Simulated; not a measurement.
Base system: a 15-atom supercell of KNbO$_{3}$ in the cubic perovskite structure (space group Pm-3m, No. 221) at its relaxed geometry.

```xyz
15
Lattice="4.0266 -4.0266 -4.0266 0.0000 4.0266 -4.0266 4.0266 0.0000 4.0266" Properties=species:S:1:pos:R:3 pbc="T T T"
K      0.0000     0.0000     0.0000
K      4.0266     0.0000    -4.0266
K      4.0266     0.0000     0.0000
Nb     6.0399    -2.0133    -2.0133
Nb     2.0133     2.0133    -6.0399
Nb     2.0133     2.0133    -2.0133
O      4.0266    -2.0133    -2.0133
O      4.0266     2.0133    -2.0133
O      0.0000     2.0133    -2.0133
O      2.0133     2.0133     0.0000
O      6.0399    -2.0133     0.0000
O      2.0133     2.0133    -4.0266
O      2.0133     4.0266    -2.0133
O      6.0399     0.0000    -2.0133
O      2.0133     0.0000    -2.0133
```

Calculations: plane-wave PAW DFT at the PBE level (unnamed code 420 eV), scalar-relativistic without spin-orbit coupling, earlier PAW set.

Before the change:

The mean distance from the defect site to its nearest host atoms is 2.85 Å.

The change: a neutral K vacancy, atoms relaxed at fixed cell, starting from a slightly rattled geometry.

Q: How does this affect the largest displacement of a host atom from its site in the perfect cell?

A: The largest displacement of a host atom from its site in the perfect cell is 0.19 Å.

Q: What does the calculation give for the mean distance from the defect site to its nearest host atoms after the change?

A: The mean distance from the defect site to its nearest host atoms is nearly the same (2.85 Å against 2.84 Å).

The magnetic state is the one reached from the starting moments; the real material's order can differ, and small cells can't hold many antiferromagnetic ones. In so small a cell the defect repeats every few ångströms: this is an ordered compound, not a dilute defect. No Hubbard U is applied, and correlation can decide whether such a compound is a metal. Many cubic perovskites are stable only at high temperature; tilts and polar distortions were not tested. The defect cell is spin-polarised and ends with 1.0 μB. This is not the structure that KNbO3 has at room temperature and ambient pressure.
